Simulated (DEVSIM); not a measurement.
Structure: Schottky contact on n-type In0.49Ga0.51P, at 250 K.

```tsv
layer (left to right)	material	thickness (μm)	Nd (cm⁻³)	τn (s)	τp (s)
1	In0.49Ga0.51P	17.0	7.2e15	1.3e-9	1.3e-9
```

Left contact: Schottky, work function 5.31 eV, emission velocity 7.4e6 cm/s. Right contact: ohmic. Voltage is applied to the left contact. Recombination: SRH at mid-gap. Mobility is μmin + (μ − μmin)/(1 + (N/Nref)^α).

This is a model device: material constants are rounded textbook-type values typed into the input, and sizes, dopings and lifetimes were drawn at random. Values at 300 K; Nc and Nv go as T^1.5, mobilities as T to minus their exponent, the gap by Varshni's rule with the affinity fixed.

```
parameter         In0.49Ga0.51P
----------------  -------------
gap (eV)                   1.89
affinity (eV)                 4
permittivity               11.8
Nc (cm⁻³)                  9e17
Nv (cm⁻³)                1.3e19
μn (cm²/Vs)                1500
μp (cm²/Vs)                  80
μn,min                      400
μp,min                       15
Nref,n                     2e16
Nref,p                   1.5e17
αn                          0.7
αp                          0.8
T exponent of μn           1.66
T exponent of μp              2
Varshni α (eV/K)         0.0005
Varshni β (K)               250
```

Model (solved in DEVSIM): 1D drift-diffusion, Boltzmann statistics, complete ionisation; no tunnelling, impact ionisation, image-force lowering or self-heating. Metal contacts follow the ideal Schottky-Mott rule: no Fermi-level pinning, no interface dipoles.

**Question.** Tabulate band edges, carrier densities and field at zero bias.

**Answer.** Energies count from the Fermi level of the right contact; mesh points crowd at the junctions.

```json
[
 {"x (μm)": "0.000", "Ec (eV)": "1.310", "Ev (eV)": "-0.599", "n (cm⁻³)": "< 1e2", "p (cm⁻³)": "8200000", "field (V/cm)": "-51000"},
 {"x (μm)": "0.01679", "Ec (eV)": "1.226", "Ev (eV)": "-0.684", "n (cm⁻³)": "< 1e2", "p (cm⁻³)": "160000", "field (V/cm)": "-49000"},
 {"x (μm)": "0.04252", "Ec (eV)": "1.102", "Ev (eV)": "-0.807", "n (cm⁻³)": "< 1e2", "p (cm⁻³)": "520", "field (V/cm)": "-47000"},
 {"x (μm)": "0.08897", "Ec (eV)": "0.898", "Ev (eV)": "-1.012", "n (cm⁻³)": "< 1e2", "p (cm⁻³)": "< 1e2", "field (V/cm)": "-41000"},
 {"x (μm)": "0.2018", "Ec (eV)": "0.500", "Ev (eV)": "-1.409", "n (cm⁻³)": "5.6e7", "p (cm⁻³)": "< 1e2", "field (V/cm)": "-29000"},
 {"x (μm)": "0.3440", "Ec (eV)": "0.200", "Ev (eV)": "-1.710", "n (cm⁻³)": "6.5e13", "p (cm⁻³)": "< 1e2", "field (V/cm)": "-13000"},
 {"x (μm)": "0.6007", "Ec (eV)": "0.099", "Ev (eV)": "-1.810", "n (cm⁻³)": "7.0e15", "p (cm⁻³)": "< 1e2", "field (V/cm)": "-150"},
 {"x (μm)": "1.224", "Ec (eV)": "0.098", "Ev (eV)": "-1.811", "n (cm⁻³)": "7.2e15", "p (cm⁻³)": "< 1e2", "field (V/cm)": "≈ 0"},
 {"x (μm)": "2.010", "Ec (eV)": "0.098", "Ev (eV)": "-1.811", "n (cm⁻³)": "7.2e15", "p (cm⁻³)": "< 1e2", "field (V/cm)": "≈ 0"},
 {"x (μm)": "3.429", "Ec (eV)": "0.098", "Ev (eV)": "-1.811", "n (cm⁻³)": "7.2e15", "p (cm⁻³)": "< 1e2", "field (V/cm)": "≈ 0"},
 {"x (μm)": "5.603", "Ec (eV)": "0.098", "Ev (eV)": "-1.811", "n (cm⁻³)": "7.2e15", "p (cm⁻³)": "< 1e2", "field (V/cm)": "≈ 0"},
 {"x (μm)": "10.35", "Ec (eV)": "0.098", "Ev (eV)": "-1.811", "n (cm⁻³)": "7.2e15", "p (cm⁻³)": "< 1e2", "field (V/cm)": "≈ 0"},
 {"x (μm)": "13.09", "Ec (eV)": "0.098", "Ev (eV)": "-1.811", "n (cm⁻³)": "7.2e15", "p (cm⁻³)": "< 1e2", "field (V/cm)": "≈ 0"},
 {"x (μm)": "14.71", "Ec (eV)": "0.098", "Ev (eV)": "-1.811", "n (cm⁻³)": "7.2e15", "p (cm⁻³)": "< 1e2", "field (V/cm)": "≈ 0"},
 {"x (μm)": "15.82", "Ec (eV)": "0.098", "Ev (eV)": "-1.811", "n (cm⁻³)": "7.2e15", "p (cm⁻³)": "< 1e2", "field (V/cm)": "≈ 0"},
 {"x (μm)": "16.31", "Ec (eV)": "0.098", "Ev (eV)": "-1.811", "n (cm⁻³)": "7.2e15", "p (cm⁻³)": "< 1e2", "field (V/cm)": "≈ 0"},
 {"x (μm)": "16.61", "Ec (eV)": "0.098", "Ev (eV)": "-1.811", "n (cm⁻³)": "7.2e15", "p (cm⁻³)": "< 1e2", "field (V/cm)": "≈ 0"},
 {"x (μm)": "16.77", "Ec (eV)": "0.098", "Ev (eV)": "-1.811", "n (cm⁻³)": "7.2e15", "p (cm⁻³)": "< 1e2", "field (V/cm)": "≈ 0"},
 {"x (μm)": "16.89", "Ec (eV)": "0.098", "Ev (eV)": "-1.811", "n (cm⁻³)": "7.2e15", "p (cm⁻³)": "< 1e2", "field (V/cm)": "≈ 0"},
 {"x (μm)": "16.95", "Ec (eV)": "0.098", "Ev (eV)": "-1.811", "n (cm⁻³)": "7.2e15", "p (cm⁻³)": "< 1e2", "field (V/cm)": "≈ 0"},
 {"x (μm)": "16.98", "Ec (eV)": "0.098", "Ev (eV)": "-1.811", "n (cm⁻³)": "7.2e15", "p (cm⁻³)": "< 1e2", "field (V/cm)": "≈ 0"},
 {"x (μm)": "17.00", "Ec (eV)": "0.098", "Ev (eV)": "-1.811", "n (cm⁻³)": "7.2e15", "p (cm⁻³)": "< 1e2", "field (V/cm)": "≈ 0"}
]
```
